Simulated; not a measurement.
Consider this model of liquid or glassy (it is in mid-quench) Si36O75H6. The frame is taken from the quench, at a set temperature of 1440 K (mean kinetic temperature of the ramp that ends there 1458 K), run with the CHGNet potential and a short-range wall. O atoms were pushed apart under 1.9 Å during the dynamics, to hinder bonds among them. The volume is set by the preparation, not predicted. It is a model cell: composition and starting density were chosen by hand, and all elements were melted together. The stretch lasted under a few ps.

```xyz
117
Lattice="11.8082 0.0000 0.0000 0.0000 11.8082 0.0000 0.0000 0.0000 11.8082" Properties=species:S:1:pos:R:3 pbc="T T T"
Si     0.8587     9.1426    11.3381
Si     6.9669     9.2467     1.3296
Si    11.4213     0.1477     0.6654
Si     5.3533     2.3049    10.8901
Si     3.6611     9.2327     5.8993
Si     8.6056     3.5920     1.8537
Si    11.7451     3.0459     5.0982
Si     5.8684    11.1565    11.0488
Si     7.7472     8.3400     6.9835
Si    11.3956    10.7010     3.3539
Si     7.1760    11.2377     7.9857
Si     8.6065     6.0332     3.7035
Si     0.6021     5.2947     5.1353
Si    10.1467     6.3200     6.4570
Si     6.1358     6.7546     5.1823
Si     5.4093     3.7804     1.6854
Si     3.1282     6.8207     4.2583
Si     5.1628     1.4477     6.7440
Si     2.7060     7.9707     1.7019
Si    10.2482     7.5327    11.3836
Si     4.6363     5.6172     9.9444
Si     3.4252    10.1549    10.0533
Si     9.8354     8.3524     2.5409
Si    10.0640     4.3372    11.1321
Si     2.6341    11.5733     7.5244
Si     9.3285     3.8524     8.1066
Si     4.2291     1.7368     3.8132
Si     0.1621     0.2037     5.9361
Si     6.4049     3.6929     8.5485
Si     0.7950     2.8460     0.1745
Si     2.8957     3.2809    10.1012
Si     5.0417     7.9327     8.2834
Si     9.1395     1.3197     6.6339
Si     9.3942     1.4327     3.9098
Si     5.3124     6.6382     0.8410
Si     4.5127    10.2376     3.1839
O      9.1897     7.5156     3.7233
O      2.8841    11.4441     9.2975
O      3.1236     4.8485     9.9805
O      9.5934     3.5688     9.7096
O      2.7220     2.4436     3.7924
O      5.8925     2.5643     7.5741
O     10.5812     7.9050     1.1561
O      4.0500     6.9798     9.1245
O      5.1207     2.7190     2.9920
O      5.0338     3.3463     0.1836
O      4.7422     7.1638     4.2090
O      3.9074     7.4809     0.7481
O     10.2195     5.3082     7.7096
O      8.3232     0.7434     7.8282
O     11.4491     8.3053    10.6248
O      9.5314     5.5865     5.2045
O      7.1298     6.0230     4.0251
O      8.9797     8.7445    10.8545
O      8.5226     9.2268     2.0887
O      2.1905     9.1590    10.4633
O      5.8187     0.0388     7.3036
O      5.2118     1.5123     5.0391
O      1.3914     8.4848     0.9480
O      4.7546     8.3631     6.7298
O      6.7435     7.8244     8.3591
O      9.6815     2.7861     7.0616
O      6.6325    10.9708     9.4378
O      8.9208     5.0629     2.4029
O      3.2904    10.3870     6.9525
O      5.8897     0.8719    11.4483
O     10.4624     0.4759     6.6650
O      2.2628     5.6746     5.2021
O     11.6692     6.6624     5.7995
O      0.1613    10.5632    11.6586
O     10.4745     2.3250     4.6089
O      2.5911     8.3696     5.1061
O      6.8598    10.3942     0.2627
O      9.9274     5.9615    11.0497
O      8.6150     2.2553     2.8449
O      5.5734     5.9278    11.2198
O      0.6981     3.1794     1.8725
O      9.2917     7.7622     7.0782
O      5.9959     5.8496     6.4486
O     10.0119    11.6541     3.5200
O      9.3857     3.3029     0.4817
O      8.3277     1.1860     5.1904
O      0.2289     1.2325    11.4569
O      6.4212     7.7229     1.2451
O      2.3516     3.1891    11.6671
O      5.9585     9.8794     2.4379
O      0.5703     4.0097     6.2606
O      4.5608     9.4202     9.0450
O      0.0195     4.4054     4.0065
O      1.0439    11.6106     7.1897
O      3.2239     9.3213     2.5055
O     11.0830     9.1533     3.0183
O      2.2897     6.6260     2.7098
O      0.9125     1.5053     5.3578
O      4.5143    10.3070    11.2491
O      1.7698     2.8855     9.0513
O      3.9786     0.1850     3.0043
O      4.5126     9.9822     4.6955
O      4.2312     2.3401     9.7658
O      5.1796     5.4349     1.7735
O      6.5335     3.1831    10.1281
O      7.5772     4.0193     7.5087
O      7.0990     8.0996     5.4909
O      7.0116     4.0326     1.5732
O     11.7323     4.1085    11.2735
O      0.2249    11.6115     2.2355
O      7.6662     9.9629     7.0897
O      9.8203     0.3409     0.5384
O      3.4674     1.2112     6.9293
O      0.2578    10.5769     4.9454
O      5.3646     4.8313     8.7230
H      8.2718     8.4506    10.2405
H      9.5693    11.2355     0.5736
H      5.8359     4.9576     6.5836
H      1.8769     2.6832     8.0900
H      2.0048     1.8406     3.9271
H      0.3152     2.7882     2.7450
```

Computed with PBE, scalar-relativistic without spin-orbit coupling (plane waves to 420 eV, PAW). Sampling: the zone centre alone; Fermi-Dirac width 0.1 eV; no spin polarisation.

**Question.** What static pressure (without the ions' kinetic part) does the frame have on this sampling and cutoff?

**Answer.** 0.95 GPa

**Question.** Which atoms bear the largest forces, and how large is the r.m.s. force component?

**Answer.** Si25 (8.19 eV/Å along [-0.12, 0.85, 0.51]), Si13 (7.14 eV/Å along [0.51, 0.56, 0.65]), O45 (6.41 eV/Å along [0.26, 0.66, -0.70]), O65 (6.18 eV/Å along [0.26, -0.83, -0.49]), Si34 (6.05 eV/Å along [-0.24, -0.95, 0.19]), O102 (5.80 eV/Å along [0.86, 0.26, 0.44]), Si12 (5.57 eV/Å along [0.86, -0.35, 0.37]), Si26 (5.24 eV/Å along [-0.29, 0.95, 0.13]). The r.m.s. component is 1.90 eV/Å.
